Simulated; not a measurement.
SiF4 (I-43m, No. 217, 5 atoms in the cell), treated with G0W0@PBEsol (plane waves, hard PAW, contour deformation).

The cell has the measured lattice parameters. Conventional cell: a = 5.4586 Å, b = 5.4586 Å, c = 5.4586 Å, α = 90.00°, β = 90.00°, γ = 90.00°.

One run with a 6×6×6 mesh, response cutoff 100 eV and 339 empty bands, not extrapolated in mesh or basis; no spin–orbit coupling.

Highest filled and lowest empty level by k point (fractions of the reciprocal vectors of the cell (-2.729 2.729 2.729) (2.729 -2.729 2.729) (2.729 2.729 -2.729) Å; eV from the valence maximum of each method):

| k | PBEsol filled | PBEsol empty | QP filled | QP empty |
|---|---|---|---|---|
| 0 0 0 | -0.55 | 7.97 | -0.66 | 12.99 |
| 0 0 0.167 | -0.40 | 8.36 | -0.48 | 13.47 |
| 0 0 0.333 | -0.20 | 9.38 | -0.24 | 14.72 |
| 0 0 -0.5 | -0.12 | 10.33 | -0.15 | 16.07 |
| 0 0.167 0.333 | -0.14 | 10.16 | (withheld) | (withheld) |
| 0.167 0.167 0.333 | -0.18 | 10.68 | (withheld) | (withheld) |
| 0.167 -0.5 -0.5 | -0.09 | 10.58 | -0.10 | 16.38 |
| 0.333 0.333 -0.333 | -0.09 | 10.47 | -0.11 | 16.07 |

Task: Estimate the withheld levels to about 0.1 eV.

Result: 
- 0 0.167 0.333, QP filled: -0.17
- 0 0.167 0.333, QP empty: 15.77
- 0.167 0.167 0.333, QP filled: -0.22
- 0.167 0.167 0.333, QP empty: 16.65

Note: cell and atoms aren't relaxed at this level.
